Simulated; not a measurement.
By LDA and PBEsol, the system below comes out a metal.

Here is the system:

```
CELL_PARAMETERS angstrom
      3.80870     0.00000     0.00000
     -1.90435     3.29843     0.00000
      1.90435     1.09948     3.10979
ATOMIC_POSITIONS crystal
  Si 0.50000 0.75000 0.75000
  Si 0.50000 0.25000 0.25000
  Ni 0.00000 0.00000 0.00000
```

Space group of this cell: Fm-3m. The cell is taken as given.

The current runs along the normal of the first two printed vectors, the (111) plane. All runs by the program, plane waves and PAW, without spin-orbit coupling; the base is PBEsol.

| run | mean pressure (GPa) | G/A, both spins (10¹⁵ S/m²) |
|---|---|---|
| base | 0.4 | 0.60 |
| all lengths scaled by 0.98 | 11.5 | 0.61 |
| all lengths scaled by 1.02 | -8.0 | 0.64 |
| lda in place of pbesol | -3.2 | (withheld) |
| lengths across the current scaled by 0.98, ions clamped | 7.6 | 0.64 |
| lengths across the current scaled by 1.02, ions clamped | -5.4 | 0.61 |
| lengths along the current scaled by 0.97, ions clamped | 5.8 | (withheld) |
| lengths along the current scaled by 1.03, ions clamped | -4.0 | (withheld) |

**Question.** Some entries are withheld; supply them.

**Answer.** 
- lda in place of pbesol, G/A, both spins (10¹⁵ S/m²): 0.62
- lengths along the current scaled by 0.97, ions clamped, G/A, both spins (10¹⁵ S/m²): 0.56
- lengths along the current scaled by 1.03, ions clamped, G/A, both spins (10¹⁵ S/m²): 0.67
